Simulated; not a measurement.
A (111) superlattice of 4 double layers of AlAs and 5 of InAs (both in the zinc blende type), in-plane lattice that of InAs; the cell holds Al4As9In5. The layers are 12.8 Å (AlAs) and 17.9 Å (InAs) thick, and the averaged potential energy of an electron has a slope of -1.5 MV/cm × e in AlAs.

All values below come from PBE (plane waves to 420 eV, PAW). Scalar-relativistic, without spin–orbit coupling. Its k-point mesh 9×9×1, Fermi–Dirac width 0.01 eV.

### Question
What slope does periodicity ask of InAs, and what drop builds up across AlAs?

### Answer
The potential must return over a period, so the slope in InAs is −(-1.5) × 12.8 / 17.9 = +1.1 MV/cm × e if the steps at the two interfaces cancel; the supercell shows +1.1. The drop across AlAs is 0.19 eV.
